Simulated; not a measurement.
End structure of the (101) surface of black phosphorus in its 1x1 cell, outermost plane spacing 0.37 Å in the ideal cut:

```yaml
crystal:
  lattice:
    - [5.32997, 0.00000, 0.00000]
    - [0.00000, 10.19640, 0.00000]
    - [0.00000, 0.00000, 27.00000]
  atoms:
    - { symbol: P, position: [0.03031, 0.39661, 0.31665] }
    - { symbol: P, position: [0.53031, 0.60339, 0.31665] }
    - { symbol: P, position: [0.45132, 0.38758, 0.31803] }
    - { symbol: P, position: [0.95132, 0.61242, 0.31803] }
    - { symbol: P, position: [0.26926, 0.89430, 0.36433] }
    - { symbol: P, position: [0.76926, 0.10570, 0.36433] }
    - { symbol: P, position: [0.68289, 0.89120, 0.36492] }
    - { symbol: P, position: [0.18289, 0.10880, 0.36492] }
    - { symbol: P, position: [0.52281, 0.39147, 0.40217] }
    - { symbol: P, position: [0.02281, 0.60853, 0.40217] }
    - { symbol: P, position: [0.95084, 0.38690, 0.40172] }
    - { symbol: P, position: [0.45084, 0.61310, 0.40172] }
    - { symbol: P, position: [0.76045, 0.89042, 0.45190] }
    - { symbol: P, position: [0.26045, 0.10958, 0.45190] }
    - { symbol: P, position: [0.18925, 0.89159, 0.45186] }
    - { symbol: P, position: [0.68925, 0.10841, 0.45186] }
    - { symbol: P, position: [0.01319, 0.39403, 0.49879] }
    - { symbol: P, position: [0.51319, 0.60597, 0.49879] }
    - { symbol: P, position: [0.42825, 0.39403, 0.50121] }
    - { symbol: P, position: [0.92825, 0.60597, 0.50121] }
    - { symbol: P, position: [0.25219, 0.89159, 0.54814] }
    - { symbol: P, position: [0.75219, 0.10841, 0.54814] }
    - { symbol: P, position: [0.68099, 0.89042, 0.54810] }
    - { symbol: P, position: [0.18099, 0.10958, 0.54810] }
    - { symbol: P, position: [0.49060, 0.38690, 0.59828] }
    - { symbol: P, position: [0.99060, 0.61310, 0.59828] }
    - { symbol: P, position: [0.91862, 0.39147, 0.59783] }
    - { symbol: P, position: [0.41862, 0.60853, 0.59783] }
    - { symbol: P, position: [0.75855, 0.89120, 0.63508] }
    - { symbol: P, position: [0.25855, 0.10880, 0.63508] }
    - { symbol: P, position: [0.17218, 0.89430, 0.63567] }
    - { symbol: P, position: [0.67218, 0.10570, 0.63567] }
    - { symbol: P, position: [0.99011, 0.38758, 0.68197] }
    - { symbol: P, position: [0.49011, 0.61242, 0.68197] }
    - { symbol: P, position: [0.41112, 0.39661, 0.68335] }
    - { symbol: P, position: [0.91112, 0.60339, 0.68335] }
```

Slab: 36 atoms, 10.8 Å thick at the start; k 7x4x1, smearing 0.1 eV, dipole-corrected; all atoms relaxed; start symmetry kept, larger cells not searched; no spin, no spin-orbit, no U.

Problem. Give the work function of the top face at the level PBE with D3(BJ) dispersion.

Solution. 4.77 eV
